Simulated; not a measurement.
# A computed series for ZnSnP2: response to strain

Take ZnSnP₂ in the chalcopyrite structure (space group I-42d, No. 122; a = 5.702 Å, c = 11.436 Å) as the base. Axes: x, y, z lie along a, b, c of the conventional cell.

Strains are applied to the cell and any free atomic positions relax; under biaxial strain the out-of-plane vector relaxes too.

Computed with PBE, PAW, 420 eV (no spin-orbit coupling).

Candidates:
(a) uniaxial strain ε_zz = +0.62 %
(b) biaxial strain +2.28 %, plane normal [001], relaxed out of plane
(c) isotropic strain −4.99 %
(d) biaxial strain −1.29 %, plane normal [001], relaxed out of plane

Base values:

Band gap: 0.68 eV

Q: Order them by band gap, lowest first.

A: (b) biaxial strain +2.28 %, plane normal [001], relaxed out of plane (0.45 eV), (a) uniaxial strain ε_zz = +0.62 % (0.64 eV), (d) biaxial strain −1.29 %, plane normal [001], relaxed out of plane (0.69 eV), (c) isotropic strain −4.99 % (1.07 eV)

Gaps are Kohn–Sham eigenvalue differences; semilocal functionals usually give less than the measured gap. Stability against distortions was not tested.
